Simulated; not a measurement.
## TaC: point defects

Start from a 16-atom supercell of TaC in the rock salt structure (space group Fm-3m, No. 225; a = 4.476 Å) at its relaxed geometry.

One neutral defect a cell, atoms relaxed at fixed cell.

Computed with an electronic-structure code, PBE, PAW, cutoff 420 eV, without spin-orbit coupling, earlier PAW set.

```json
[
 {"change": "perfect supercell", "pressure": "0.0 GPa", "largest displacement of a host atom from its site in the perfect cell": "–"},
 {"change": "Lu on a Ta site (arrangement B)", "pressure": "7.2 GPa", "largest displacement of a host atom from its site in the perfect cell": "0.05 Å"},
 {"change": "Se on a C site, symmetric start", "pressure": "26.4 GPa", "largest displacement of a host atom from its site in the perfect cell": "0.20 Å"},
 {"change": "Lu on a Ta site (arrangement A)", "pressure": "7.2 GPa", "largest displacement of a host atom from its site in the perfect cell": "0.05 Å"}
]
```

The cell is small, so the values are those of an ordered compound at a high defect concentration; dilute-limit values will differ. Defects with a symmetric start kept the site's symmetry and may sit on a saddle; the others started slightly shaken. The final runs are not spin-polarised. An odd electron count without spin: TaC.
